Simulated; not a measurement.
```
CELL_PARAMETERS angstrom
      5.05054    -0.00011     0.06337
     -0.00015     5.05089     0.02125
      1.46467     1.40095    32.94031
ATOMIC_POSITIONS crystal
  C  0.99637 0.98900 0.05447
  C  0.49765 0.98865 0.05483
  C  0.99672 0.49001 0.05432
  C  0.49798 0.48945 0.05512
  C  0.25445 0.10708 0.03504
  C  0.75442 0.88522 0.03392
  C  0.25490 0.38848 0.03300
  C  0.75557 0.60605 0.03347
  C  0.72658 0.22162 0.11144
  C  0.22653 0.22336 0.10978
  C  0.72678 0.72233 0.10980
  C  0.22550 0.72227 0.11143
  C  0.97008 0.23194 0.08311
  C  0.50347 0.23114 0.08342
  C  0.00297 0.73030 0.08309
  C  0.46970 0.73052 0.08337
  C  0.95614 0.95587 0.16484
  C  0.45607 0.95590 0.16480
  C  0.95607 0.45579 0.16491
  C  0.45605 0.45580 0.16488
  C  0.21603 0.96575 0.13767
  C  0.71647 0.96238 0.13772
  C  0.21601 0.46292 0.13776
  C  0.71640 0.46540 0.13776
  C  0.68576 0.18896 0.21914
  C  0.18585 0.18890 0.21908
  C  0.68582 0.68969 0.21907
  C  0.18586 0.68955 0.21915
  C  0.94539 0.19715 0.19200
  C  0.44647 0.19716 0.19197
  C  0.94655 0.69793 0.19199
  C  0.44543 0.69795 0.19197
  C  0.91538 0.92256 0.27368
  C  0.41547 0.92257 0.27370
  C  0.91556 0.42284 0.27302
  C  0.41579 0.42287 0.27304
  C  0.17564 0.93093 0.24646
  C  0.67558 0.93090 0.24645
  C  0.17580 0.43092 0.24604
  C  0.67574 0.43118 0.24602
  C  0.64543 0.16024 0.32766
  C  0.14514 0.16114 0.32754
  C  0.64552 0.65145 0.32765
  C  0.14504 0.65196 0.32760
  C  0.90529 0.16855 0.30048
  C  0.40554 0.16855 0.30051
  C  0.90540 0.66021 0.30049
  C  0.40543 0.66027 0.30053
  C  0.87757 0.89383 0.37824
  C  0.37530 0.89320 0.37797
  C  0.87341 0.38760 0.38596
  C  0.37357 0.38736 0.38575
  C  0.13578 0.89918 0.35244
  C  0.63615 0.89724 0.35270
  C  0.13406 0.39732 0.35716
  C  0.63442 0.39683 0.35717
  C  0.60578 0.01308 0.43118
  C  0.10642 0.02156 0.43349
  C  0.60613 0.73672 0.43119
  C  0.10753 0.73822 0.42897
  C  0.86479 0.11260 0.41044
  C  0.36407 0.11159 0.40982
  C  0.86342 0.64620 0.41064
  C  0.36508 0.64614 0.41038
  Hf 0.11524 0.61459 0.57953
  Hf 0.58641 0.57677 0.64809
  Hf 0.64421 0.07892 0.56416
  Hf 0.17496 0.07195 0.50609
  O  0.95209 0.38745 0.63103
  O  0.47415 0.39441 0.59211
  O  0.52863 0.24607 0.50336
  O  0.00080 0.29814 0.54643
  O  0.38504 0.82410 0.54026
  O  0.90440 0.81015 0.53166
  O  0.84920 0.87673 0.61024
  O  0.34429 0.85075 0.61894
  Hf 0.04842 0.55180 0.74005
  Hf 0.52235 0.52949 0.81030
  Hf 0.55269 0.02166 0.72956
  Hf 0.08014 0.04277 0.65935
  O  0.88552 0.33385 0.79419
  O  0.39932 0.34662 0.75674
  O  0.43148 0.23927 0.67533
  O  0.91629 0.22613 0.71285
  O  0.31354 0.76256 0.69871
  O  0.81671 0.76079 0.69039
  O  0.78578 0.81065 0.77106
  O  0.28271 0.81157 0.77932
  Hf 0.00750 0.49615 0.90483
  Hf 0.49664 0.49790 0.96380
  Hf 0.49533 0.95946 0.89029
  Hf 0.01927 0.99570 0.82143
  O  0.84042 0.31563 0.96364
  O  0.35433 0.27953 0.92251
  O  0.37154 0.18586 0.83851
  O  0.86269 0.17791 0.87705
  O  0.25403 0.69792 0.85955
  O  0.75614 0.72045 0.85099
  O  0.73154 0.74830 0.92938
  O  0.24457 0.76284 0.93887
```

The first 64 atoms are the substrate (C-dia), the rest the film (HfO2-o).

Methods: PBE (plane waves to 420 eV, PAW), for the geometry and all values. No spin–orbit coupling; PBE gaps are too small against experiment. Its k-point mesh 5×5×1, Fermi–Dirac width 0.05 eV.

Task: Describe the bonding at the interfaces and give the band alignment.

Result: A periodic stack without vacuum, polar orthorhombic HfO2 (1 0 0) on diamond (0 0 1) (film strained to the substrate, faces as cut): substrate slab C64, film Hf12O24, surface cells [[2, 0], [2, 2]] and [[0, 1], [-1, 0]], film strained by -1.0 and -0.4 %, faces C/C and Hf/Hf as cut (like faces can put a slab off its formula).
```
Item                                                                                                                                 Result
------------------------------------------------------------------------------------------------------------------  -----------------------
interface area                                                                                                                      25.5 Å²
period                                                                                                                              32.91 Å
gaps between the outermost planes at the two interfaces                                                                     2.30 and 2.28 Å
C–Hf contacts across the interfaces within 1.22 times the sum of covalent radii                                              4, mean 2.71 Å
PBE gap of the stack on the mesh, by band count                                                                                     0.17 eV
Fermi level over the substrate's valence edge (PBE)                                                                                +1.02 eV
valence offset, film less substrate (PBE)                                                                                          +0.92 eV
conduction offset (PBE)                                                                                                            +1.23 eV
spin-polarised check at this geometry                                                                               falls back to no moment
```
